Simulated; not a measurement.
## Worked sum: surface energy of the InSe(0001) slab, the mean of its two faces

This concerns the surface energy of the InSe(0001) slab, the mean of its two faces. Reaction: 4 InSe (P6₃/mmc) → cell A.

A: a slab of InSe (P6₃/mmc) cut along (0001), 8 atoms, hexagonal cell of 4.03 Å (14.1 Å²), symmetry P-3m1 within 0.02 Å, 13.8 Å thick under 16 Å of vacuum, in-plane vectors held at the crystal's; planes from bottom to top: (Se | In | In | Se) × 2, in two layers with no bond between them; all atoms within 0.5 Å of the crystal's sites, in a cell too small to show a reconstruction; the host is a cell whose start was taken from, or built on, an entry of a structure database, and that this text hasn't matched to a measured one; spin state with PBE: run without spin.

Setting: static, neutral cells (PAW) whose structures rest at the PBE+D3(BJ) level. The program runs with its PAW set soft_1. Other levels take these structures. The lattices are those relaxed with PBE+D3(BJ), so at other levels the solids can be strained. Spin-orbit coupling is left out.

Total energies of the cells in eV, at zero smearing width. They compare only within one column; the weights balance every element.

```
cell                atoms  weight     r2SCAN+D4
------------------  -----  ------  ------------
A: InSe(0001) slab      8      +1  -44366.18449
InSe (P6₃/mmc)          8      −1  -44366.36182
```

r2SCAN+D4: (-44366.18449) − (-44366.36182) = 0.1773 eV; dividing by 2 × 14.077 Å² and converting at 16.022 J/m² per eV/Å² gives 0.10 J/m².
